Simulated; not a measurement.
Consider a 16-atom cell of Cd(S,Se) started in the wurtzite structure, site fractions S 0.375, Se 0.625, short-range order -0.07 in the first shell of the mixed sites (0 is random, a negative value favours unlike neighbours), space group P1 at the end. Its start:

```xyz
16
Lattice="8.6470 0.0001 0.0000 0.0000 7.4894 0.0000 0.0000 0.0000 7.0635" Properties=species:S:1:pos:R:3 pbc="T T T"
Cd     0.0086     2.4886    -0.0004
Cd     4.3158     2.6004     0.0799
Cd     2.2550     6.1979     0.0797
Cd     6.3935     6.1887    -0.0241
Cd     2.2546     1.1941     3.4742
Cd     6.3943     1.2945     3.4969
Cd     4.2380     4.9424     3.5770
Cd     0.0830     5.0526     3.4972
Se     0.0206     2.4867     2.6759
S      4.3052     2.5228     2.6478
S      2.1938     6.2407     2.6479
Se     6.4460     6.2216     2.6611
Se     2.2032     1.2276     6.1665
Se     6.4451     1.2520     6.1813
S      4.3061     4.9817     6.1587
Se     0.0192     5.0238     6.1814
```

The mixing enthalpy is taken against the end members in the wurtzite type, relaxed in the same cell and mesh.

Calculation: PBE (plane waves to 420 eV, PAW). No spin–orbit coupling; PBE gaps are too small against experiment. Its k-point mesh 3×4×4, Fermi–Dirac width 0.01 eV.

```
end member  weight  volume per atom (Å³)  PBE gap (eV)
----------  ------  --------------------  ------------
CdS          0.375                 25.99          1.12
CdSe         0.625                 29.76          0.54
```

Question: Predict the alloy's volume, bond lengths, mixing enthalpy and gap.

Answer: 
- volume per atom = 28.29 Å³
- Cd–Se bonds = 2.678 Å on average, from 2.662 to 2.689 (20)
- Cd–S bonds = 2.577 Å on average, from 2.568 to 2.584 (12)
- mixing enthalpy per site of the mixed sublattice = 7 meV
- departure of the mean lattice parameter from Vegard's line = under 0.15 %, inside the noise of the relaxations
- PBE gap over the mesh and listed points off it = 0.73 eV
- gap bowing from this cell (PBE) = 0.1 eV
